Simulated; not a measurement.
Start of a relaxation of Ga(As,N,Bi) alloy cell Bi2Ga8As3N3 (zinc blende start), prepared with a machine-learned potential:

```
CELL_PARAMETERS angstrom
      0.08766     5.80483     5.40611
      5.37856     0.11414     5.37856
      5.40611     5.80483     0.08766
ATOMIC_POSITIONS crystal
  Ga 0.93636 0.06092 0.94176
  Ga 0.02677 0.01852 0.52677
  Ga 0.95852 0.51906 0.02336
  Ga 0.00297 0.47117 0.50297
  Ga 0.57411 0.91473 0.07411
  Ga 0.44176 0.06092 0.43636
  Ga 0.53018 0.47136 0.03018
  Ga 0.52336 0.51906 0.45852
  Bi 0.15402 0.08863 0.10207
  N  0.11031 0.14783 0.61031
  As 0.13198 0.64513 0.11333
  As 0.12582 0.62124 0.62582
  N  0.62365 0.12667 0.12365
  Bi 0.60207 0.08863 0.65402
  N  0.64478 0.60099 0.14479
  As 0.61333 0.64513 0.63198
```

These are PBE (plane waves to 420 eV, PAW) values and carry that method's errors. Scalar-relativistic, without spin–orbit coupling. Its k-point mesh 4×4×4, Fermi–Dirac width 0.01 eV.

Held fixed: nothing of the cell; free forces relaxed under 0.03 eV/Å.

Problem. What does it relax into, and how much energy is released?

Solution. The energy falls by 0.883 eV, and the end has space group Cm, which the start had and the run cannot lower.

```
CELL_PARAMETERS angstrom
      0.39517     5.72962     5.71095
      5.82832     0.25438     5.82832
      5.71095     5.72962     0.39517
ATOMIC_POSITIONS crystal
  Ga 0.97028 0.01300 0.97044
  Ga 0.04363 0.00239 0.54363
  Ga 0.94200 0.54954 0.02108
  Ga 0.02654 0.44488 0.52654
  Ga 0.53790 0.97738 0.03790
  Ga 0.47044 0.01300 0.47028
  Ga 0.49128 0.40712 0.99128
  Ga 0.52108 0.54954 0.44200
  Bi 0.09562 0.13508 0.12769
  N  0.12920 0.12171 0.62920
  As 0.12243 0.61439 0.13575
  As 0.12534 0.63328 0.62534
  N  0.62318 0.10608 0.12318
  Bi 0.62769 0.13508 0.59562
  N  0.63765 0.68314 0.13765
  As 0.63575 0.61439 0.62243
```
